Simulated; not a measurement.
The complex Al vacancy + Nb on the Al site in fcc Al (the Al site; Al 2.86 Å away) and its isolated parts, neutral cells.

Calculation: PBE, PAW (plane waves to 420 eV). Set-up: 108-site cell; 4×4×4 shifted k-points; not converged in cell size; the relaxation kept the symmetry of the starting site.

```json
[
 {"defect": "Al vacancy", "charge": "0", "E_f, elements as references (eV)": "0.58"},
 {"defect": "Nb on the Al site", "charge": "0", "E_f, elements as references (eV)": "-1.03"}
]
```

Q: Is the complex bound, and by how much?

A: The complex has E_f = -0.18 eV: 0.58 + -1.03 − (-0.18) = -0.27 eV, not bound.
